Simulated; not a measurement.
```
CELL_PARAMETERS angstrom
      4.23942     0.00000     0.00000
     -2.11971     3.67144     0.00000
      0.00000     0.00000    34.57968
ATOMIC_POSITIONS crystal
  Mg 0.00000 0.00000 0.00008
  Se 0.00000 0.00000 0.07505
  Mg 0.33333 0.66667 0.09961
  Se 0.33333 0.66667 0.17473
  Mg 0.66667 0.33333 0.19974
  Se 0.66667 0.33333 0.27485
  Mg 0.00000 0.00000 0.29984
  Se 0.00000 0.00000 0.37494
  Mg 0.33333 0.66667 0.39992
  Se 0.33333 0.66667 0.47501
  Mg 0.66667 0.33333 0.49999
  Se 0.66667 0.33333 0.57509
  Mg 0.00000 0.00000 0.60007
  Se 0.00000 0.00000 0.67517
  Mg 0.33333 0.66667 0.70015
  Se 0.33333 0.66667 0.77526
  Mg 0.66667 0.33333 0.80034
  Se 0.66667 0.33333 0.87530
  Mg 0.33333 0.66667 0.89986
  Se 0.33333 0.66667 0.97499
```

Method: PBE (plane waves to 420 eV, PAW). No spin–orbit coupling; PBE gaps are too small against experiment. Its k-point mesh 9×9×2, Fermi–Dirac width 0.01 eV.

**Question.** This stack holds a planar fault. Which, and at what energy?

**Answer.** 1 × extrinsic fault in 3C of MgSe (in a parent form that need not be the stable one), layers hccccccchc; about -20 mJ/m² each.
